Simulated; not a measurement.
PbO: response to strain

The parent structure is PbO (space group P4/nmm, No. 129).

```
PbO
1.0
    3.96959     0.00000     0.00000
    0.00000     3.96959     0.00000
    0.00000     0.00000     4.70543
Pb O
2 2
Direct
  0.50000   0.00000   0.74936
  0.00000   0.50000   0.25064
  0.50000   0.50000   0.00000
  0.00000   0.00000   0.00000
```

Strains are applied to the cell and any free atomic positions relax.

The values are results of plane-wave PAW DFT at the PBEsol-D3(BJ) level (unnamed code 420 eV), spin-orbit coupling left out, not measurements.

```tsv
variant	band gap	smallest direct gap	largest internal atomic displacement
base	0.90 eV	1.97 eV	–
isotropic strain +0.60 %	0.99 eV	2.04 eV	0.014 Å
isotropic strain +1.20 %	1.09 eV	2.10 eV	0.028 Å
isotropic strain +1.80 %	1.18 eV	2.16 eV	0.043 Å
isotropic strain +2.40 %	1.26 eV	2.09 eV	0.058 Å
isotropic strain +3.00 %	1.34 eV	2.01 eV	0.073 Å
```

Spin-orbit coupling, missing from the scalar runs, can matter with Pb. Gaps are Kohn–Sham eigenvalue differences; semilocal functionals usually give less than the measured gap. No phonon test of stability was made.
